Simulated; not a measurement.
A structure of Bi2(Te,Se)3 alloy cell Bi4Se3Te3 (tetradymite start) off equilibrium:

```yaml
crystal:
  lattice:
    - [8.61000, 0.00000, 0.00000]
    - [-4.30500, 7.45648, 0.00000]
    - [0.00000, -2.48549, 9.91667]
  atoms:
    - { symbol: Bi, position: [0.20000, 0.40000, 0.20000] }
    - { symbol: Bi, position: [0.20000, 0.90000, 0.20000] }
    - { symbol: Bi, position: [0.70000, 0.40000, 0.20000] }
    - { symbol: Bi, position: [0.70000, 0.90000, 0.20000] }
    - { symbol: Bi, position: [0.30000, 0.60000, 0.80000] }
    - { symbol: Bi, position: [0.30000, 0.10000, 0.80000] }
    - { symbol: Bi, position: [0.80000, 0.60000, 0.80000] }
    - { symbol: Bi, position: [0.80000, 0.10000, 0.80000] }
    - { symbol: Te, position: [0.00000, 0.00000, 0.00000] }
    - { symbol: Te, position: [0.00000, 0.50000, 0.00000] }
    - { symbol: Te, position: [0.50000, 0.00000, 0.00000] }
    - { symbol: Te, position: [0.50000, 0.50000, 0.00000] }
    - { symbol: Te, position: [0.10550, 0.21100, 0.63300] }
    - { symbol: Se, position: [0.10550, 0.71100, 0.63300] }
    - { symbol: Se, position: [0.60550, 0.21100, 0.63300] }
    - { symbol: Se, position: [0.60550, 0.71100, 0.63300] }
    - { symbol: Se, position: [0.39450, 0.78900, 0.36700] }
    - { symbol: Se, position: [0.39450, 0.28900, 0.36700] }
    - { symbol: Te, position: [0.89450, 0.78900, 0.36700] }
    - { symbol: Se, position: [0.89450, 0.28900, 0.36700] }
```

Calculation: PBE+D3(BJ) (plane waves to 420 eV, PAW). Spin–orbit coupling is left out. Its k-point mesh 3×3×3, Fermi–Dirac width 0.01 eV.

What forces act on the atoms (eV/Å, in the order given), and what is the pressure?


```
atom      Fx      Fy      Fz
----  ------  ------  ------
Bi1    0.000   0.014   1.200
Bi2    0.591   0.329   0.696
Bi3    0.000  -0.667   0.669
Bi4   -0.591   0.329   0.696
Bi5    0.000   0.667  -0.669
Bi6    0.591  -0.329  -0.696
Bi7    0.000  -0.014  -1.200
Bi8   -0.591  -0.329  -0.696
Te9    0.000   0.000   0.000
Te10   0.000   0.000   0.000
Te11   0.000   0.000   0.000
Te12   0.000   0.000   0.000
Te13   0.000   0.069  -0.642
Se14  -0.029  -0.030   0.669
Se15   0.000   0.051   0.671
Se16   0.029  -0.030   0.669
Se17   0.000  -0.051  -0.671
Se18  -0.029   0.030  -0.669
Te19   0.000  -0.069   0.642
Se20   0.029   0.030  -0.669
```

Pressure: -0.86 GPa.
